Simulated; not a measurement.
In a free linear chain of Bi atoms, spin-degenerate bands cross the Fermi level 3 times between Γ and the zone edge.

Level of theory: PBE (plane waves to 420 eV, PAW). Mesh 1×1×52. No spin polarisation, so a magnetic state wasn't tested. One-dimensional cell, images about 11 Å apart. A hypothetical model. Symmetry and one short period hold its shape; lower forms weren't sought. Pairing along the axis, which can open a gap, is among the distortions not tried. Values not marked SOC lack spin–orbit coupling.

### Question
What are the conductance and the two-terminal resistance of a perfect, endless piece?

### Answer
Each crossing on the half of the zone with k > 0 has a partner at −k, so it gives one mode in each direction. Counting spin there are 6 modes, each carrying e²/h = 38.74 μS. G = 6 × 38.74 = 232.4 μS and R = 1/G = 4.30 kΩ, whatever the length. Scattering by phonons, roughness and contacts can only raise R.
